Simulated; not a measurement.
Surface energy of the (101) surface of tetragonal WSi2 in its 1x1 cell (cut with top plane Si, bottom plane Si), outermost plane spacing 1.00 Å in the ideal cut, worked from total energies, which count from the potentials' own zero.

The numbers are results of RPBE, at the PBE geometry (plane waves to 420 eV, PAW), not measurements.

Set-up: 12 atoms, Si8W4, 11.0 Å thick at the start; mesh 12x9x1; 0.1 eV smearing; dipole correction on; single point; on the structure that PBE left under its start's symmetry; no spin, no spin-orbit, no U.

```csv
quantity,value
"slab, Si8W4",-46701.7430 eV
"bulk cell, Si2W, on the slab's in-plane mesh",-11676.2740 eV
area of one face,13.731 Å²
```

Question: What surface energy follows, as the mean over the slab's two faces?

Answer: the slab holds N = 4 bulk cells, so E(slab) − N·E(bulk) = 3.353 eV. Divided by 2A = 27.46 Å² this is 122.1 meV/Å², and with 1 eV/Å² = 16.02 J/m², γ = 1.96 J/m².
